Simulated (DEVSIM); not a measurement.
System: illuminated In0.49Ga0.51P p-on-n cell, one wavelength, at 300 K.

Layer 1 from the left is In0.49Ga0.51P, thickness (μm) 0.710, Na (cm⁻³) 1.8e18, τn (s) 1.2e-11, τp (s) 5e-10, absorption coefficient (cm⁻¹) 13000. Layer 2 from the left is In0.49Ga0.51P, thickness (μm) 2.70, Nd (cm⁻³) 2.4e17, τn (s) 1.2e-9, τp (s) 1.2e-9, absorption coefficient (cm⁻¹) 13000.

Left contact: ohmic, minority electron recombination velocity 7e5 cm/s. Right contact: ohmic, minority hole recombination velocity 1e6 cm/s. Voltage is applied to the left contact. Recombination: SRH at mid-gap, radiative, Auger. Light enters at the left, 1.1e17 photons cm⁻² s⁻¹, one pass, no reflection. Mobility is constant in doping.

This is a model device: material constants are rounded textbook-type values typed into the input, and sizes, dopings and lifetimes were drawn at random. Values at 300 K.

In0.49Ga0.51P: gap (eV) 1.89, affinity (eV) 4, permittivity 11.8, Nc (cm⁻³) 9e17, Nv (cm⁻³) 1.3e19, μn (cm²/Vs) 1500, μp (cm²/Vs) 80, B (cm³/s) 1e-10, Cn (cm⁶/s) 3e-30, Cp (cm⁶/s) 3e-30.

Model (solved in DEVSIM): 1D drift-diffusion, Boltzmann statistics, complete ionisation; no tunnelling, impact ionisation, image-force lowering or self-heating.

What does the simulation give for the open-circuit voltage, the dark forward voltage at 1 A/cm²?

open-circuit voltage 1.341 V; dark forward voltage at 1 A/cm² 1.507 V.
